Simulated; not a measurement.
Consider AlCr2 (space group I4/mmm, No. 139; not spin-polarised; a cell from a computed database, its experimental status unchecked; relaxed with 0.1 eV smearing).

```yaml
crystal:
  lattice:
    - [-1.46122, 1.46122, 4.28884]
    - [1.46122, -1.46122, 4.28884]
    - [1.46122, 1.46122, -4.28884]
  atoms:
    - { symbol: Al, position: [0.00000, 0.00000, 0.00000] }
    - { symbol: Cr, position: [0.31543, 0.31543, 0.00000] }
    - { symbol: Cr, position: [0.68457, 0.68457, 0.00000] }
```

Cartesian axes are those of the cell as printed.

The values are results of PBEsol, PAW, 420 eV (no spin-orbit coupling), not measurements.

Modification: tensor shear ε_xz = +3.92 % (engineering shear γ = 0.0784), atoms relaxed at fixed cell.

Stress of the strained cell less that of the base (GPa, compression positive):
```
    0.7     0.0    -8.4
    0.0     1.0     0.0
   -8.4     0.0     0.8
```

Which secant stiffness values (nonlinear terms included at this strain) does this give?

−Δσ/γ with γ = 2ε = 0.0784: C55 ≈ 108 GPa.

As a check, the harmonic strain energy −½ V₀ Δσ:ε is 25 meV/atom; the computed energy rise is 24 meV/atom.

No phonon test of stability was made. The final runs are not spin-polarised.
